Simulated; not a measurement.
Symmetric slabs, relaxed from ideal cuts in 1x1 cells, of elemental solids: work function (eV) by functional, in the program (plane waves, PAW). All structures are PBE's; the other columns are single points with references at the same level. No spin-orbit coupling, Hubbard U or dispersion. The rows are a random draw from the class, without slabs that broke up, higher cuts of a face and adsorbates that left their site.

```json
[
 {"system": "fcc Al (211), ideal cut with outer spacing 0.83 Å", "PBE (eV)": "4.20", "r2SCAN (eV)": "4.27"},
 {"system": "fcc Cu (221), ideal cut with outer spacing 0.60 Å", "PBE (eV)": "4.52", "r2SCAN (eV)": "4.53"},
 {"system": "fcc Cu (211), ideal cut with outer spacing 0.74 Å", "PBE (eV)": "4.49", "r2SCAN (eV)": "4.49"},
 {"system": "hcp Ru (10-11), ideal cut with outer spacing 0.34 Å", "PBE (eV)": "4.91", "r2SCAN (eV)": "4.93"},
 {"system": "bcc Na (100), ideal cut with outer spacing 2.10 Å", "PBE (eV)": "2.67", "r2SCAN (eV)": "2.66"},
 {"system": "fcc Ir (100), ideal cut with outer spacing 1.94 Å", "PBE (eV)": "5.55", "r2SCAN (eV)": "5.64"},
 {"system": "bcc Mo (221), ideal cut with outer spacing 0.53 Å", "PBE (eV)": "4.04", "r2SCAN (eV)": "?"},
 {"system": "hcp Be (11-20), ideal cut with outer spacing 1.13 Å", "PBE (eV)": "4.06", "r2SCAN (eV)": "4.04"}
]
```

Question: Fit a straight line y = a·x + b by least squares to the 7 complete rows (x: PBE (eV); y: r2SCAN (eV)).

Answer: the means are x̄ = 4.3429 and ȳ = 4.3657; Σ(x − x̄)² = 4.7307 and Σ(x − x̄)(y − ȳ) = 4.8649, so a = 1.028 and b = ȳ − a·x̄ = -0.100. The largest residual is 0.051.

Question: What does the line predict for the withheld row, bcc Mo (221), ideal cut with outer spacing 0.53 Å, and what did the calculation give?

Answer: the line gives 4.05; the calculation gave 4.04, a miss of -0.01, of the size of the fitted rows' scatter and rounding.

The program is an electronic-structure code.
